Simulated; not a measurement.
For HfSiO4 (I4₁/amd, No. 141; start COD 9000852), PBEsol (PAW) gives:

equilibrium lattice constant a: 6.583 Å
lattice parameter c: 5.966 Å

### Question
What does r²SCAN+rVV10 (PAW) give for the same quantities?

### Answer

- lattice constant a: 6.565 Å (drops by 0.3 %)
- lattice parameter c: 5.966 Å (stays essentially unchanged)

Changes are worked out from the printed values.

Unless a cell is named, each level is at its own relaxed cell (PBEsol 10.77, r²SCAN+rVV10 10.71 Å³/atom).

Levels without +SOC leave out spin–orbit coupling, which shifts energies and cells of such heavy elements.

Caveats: the relaxation could not lower the start's symmetry, so the cell can be a saddle point above a distorted one (PBEsol, r²SCAN+rVV10). The program's density-functional and Hartree–Fock values are scalar-relativistic unless marked +SOC, with PAW data made under PBE.
